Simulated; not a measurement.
The reference is KZnF3 in the cubic perovskite structure (space group Pm-3m, No. 221; a = 4.127 Å).

Computed with PBE, no SOC.

Base values:

The gap character is indirect, R → Γ. The band gap is 3.71 eV, the electron mass comes out as 0.44 mₑ (at Γ) and the pressure comes out as 0.01 GPa.

Modification: every lattice vector is shortened by 3.00 %; the atoms relax in the strained cell.

Problem. What does the calculation give for the gap character, band gap, electron mass and pressure after the change?

Solution. The gap character changes from indirect, R → Γ to indirect, (point on the R–M line close to R) → Γ, a slight shift, as the top valence band is nearly flat along R–M near R; the band gap goes up by 0.24 eV, from 3.71 eV to 3.95 eV; the electron mass becomes 0.45 mₑ (at Γ) (base: 0.44 mₑ (at Γ)); the pressure goes up by 7.92 GPa (0.01 GPa → 7.93 GPa).

Masses are band curvatures over ±0.01 Å⁻¹ around the edge. No phonon test of stability was made. Many cubic perovskites are stable only at high temperature; tilts and polar distortions were not tested.
